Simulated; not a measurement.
## Voigt–Reuss–Hill shear modulus of antifluorite K2S at several levels of theory

No measured value is used here.

```csv
level (code),value (GPa),cell (Å³/atom)
LDA,___,30.98
PBE,9.7,34.62
PBEsol,10.1,32.91
B3LYP (VWN-RPA form),10.1,35.15
LC-ωPBE,10.4,33.65
PBE0,10.3,34.02
Hartree–Fock,___,37.22
```

Task: Complete the blanks.

Result: 
- LDA, value (GPa): 10.6
- Hartree–Fock, value (GPa): 9.9

Each level is taken at its own relaxed cell. K meshes differ between the levels. The program's density-functional and Hartree–Fock values are scalar-relativistic unless marked +SOC, with PAW data made under PBE.
